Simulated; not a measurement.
## What Al on a Mg site does to MgTe

The parent structure is an 8-atom supercell of MgTe in the wurtzite structure (space group P6_3mc, No. 186; a = 4.5609 Å, c = 7.4128 Å) at its relaxed geometry.

The change: a neutral Al on a Mg site, atoms relaxed at fixed cell, starting from a slightly rattled geometry.

The values are results of plane-wave PAW DFT at the PBEsol level (unnamed code 420 eV), scalar-relativistic without spin-orbit coupling, earlier PAW set, not measurements. Settings: 3×5×4 k-points, 0.01 eV Fermi–Dirac smearing.

```csv
quantity,base,changed,shift
largest displacement of a host atom from its site in the perfect cell,–,0.11 Å,–
mean distance from the defect site to its nearest host atoms,2.79 Å,2.76 Å,-0.03 Å
```

Final structure:

```xyz
8
Lattice="6.8413 -3.9498 0.0000 2.2804 3.9498 0.0000 0.0000 0.0000 7.4128" Properties=species:S:1:pos:R:3 pbc="T T T"
Al     2.2923     1.2980     0.0648
Mg     4.5439    -2.6394    -0.0257
Mg     6.8307    -1.3273     3.6955
Mg     2.2640    -1.3224     3.7106
Te     2.2694     1.3075     4.7014
Te     4.5469    -2.6420     4.5964
Te     6.8469    -1.3355     0.8835
Te     2.2478    -1.3101     0.8820
```

Cost of the whole job for the changed cell (relaxation, final SCF and bands): very roughly 10 core-minutes.

Other magnetic orders, which the real material may have, were not ruled out. In so small a cell the defect repeats every few ångströms: this is an ordered compound, not a dilute defect. Seeded moments were not kept for Al on a Mg site. The defect cell is spin-polarised and ends with 0.0 μB.
